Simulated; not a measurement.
Related cells compared by their band gap.

Cell A: SnC (zinc blende, F-43m), 2 atoms in the cell; this is a structure built by hand that this text hasn't matched to a measured one, k-point mesh 12×12×12 on the run's own vectors.
```yaml
crystal:
  lattice:
    - [0.00000, 2.54354, 2.54354]
    - [2.54354, 0.00000, 2.54354]
    - [2.54354, 2.54354, 0.00000]
  atoms:
    - { symbol: Sn, position: [0.00000, 0.00000, 0.00000] }
    - { symbol: C, position: [0.25000, 0.25000, 0.25000] }
```

Cell B: SnC (wurtzite, P6₃mc), 4 atoms in the cell; this is a structure built by hand that this text hasn't matched to a measured one, k-point mesh 12×12×6 on the run's own vectors.
```
CELL_PARAMETERS angstrom
      3.59128     0.00000     0.00000
     -1.79564     3.11014     0.00000
      0.00000     0.00000     5.87960
ATOMIC_POSITIONS crystal
  Sn 0.33333 0.66667 0.00031
  C  0.66667 0.33333 0.12469
  Sn 0.66667 0.33333 0.50031
  C  0.33333 0.66667 0.62469
```

All numbers come from an electronic-structure code, plane waves with PAW, the program's default PAW set, cutoff 420 eV. The structures are at rest with PBE; other levels are single points on them. HSE06 runs on coarser k-point meshes, its gaps mended by the PBE difference between the two meshes. Neutral cells; Fermi-Dirac smearing of at most 0.05 eV in the solids, energies taken to zero width. The lattices are those relaxed with PBE, so at other levels the solids can be strained, which adds to the spread. Spin-orbit coupling is left out. A dispersion term ran beside these levels; it doesn't touch the electrons. Gaps are highest filled to lowest empty Kohn-Sham level on the run's k-point mesh, states of defects and surfaces included; edges off the mesh make the true gap smaller, and under 0.08 eV counts as none.

Q: Predict the band gap (eV) of each cell with PBE.

A: 
```tsv
system	PBE
A	0.62 (direct)
B	0.80 (direct)
```

With PBE the value of B exceeds that of A by 0.18 eV.

Q: And at the other levels?

A: 
```json
[
 {"cell": "A", "HSE06": "1.41"},
 {"cell": "B", "HSE06": "1.60"}
]
```

With HSE06 the value of B exceeds that of A by 0.19 eV.
